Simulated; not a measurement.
Si (diamond structure), cut as (110) film, 4 layers, monohydride; geometry relaxed with PBE. The relaxation kept the symmetry of its start, so a lower minimum of less symmetry isn't excluded. The in-plane lattice is held at the bulk value. With PBE the gap on the k-mesh of the run is 1.24 eV. k-points: Γ-centred 5×7×1 mesh; occupations: Fermi-Dirac, 0.020 eV; spin polarisation not allowed. Spin-orbit coupling is left out.

Q: What gap does the program with HSE06 give on the same geometry and mesh?

A: 1.85 eV, wider by 0.61 eV.
